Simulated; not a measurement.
Consider a (001) superlattice of 19 double layers of AlAs and 1 of InAs (both in the zinc blende type), in-plane lattice that of AlAs; the cell holds Al19As20In1.

All values below come from PBE (plane waves to 420 eV, PAW). Scalar-relativistic, without spin–orbit coupling; PBE gaps are too small against experiment. Its k-point mesh 8×8×1, Fermi–Dirac width 0.01 eV.

Problem. Predict its period and gap.

Solution. period: 57.71 Å
in-plane lattice vector: 4.051 Å
strain of bulk InAs held on this lattice, in plane and along the normal: -7.40 %, then +7.54 %
PBE gap of the superlattice over the mesh and listed points off it: 1.36 eV
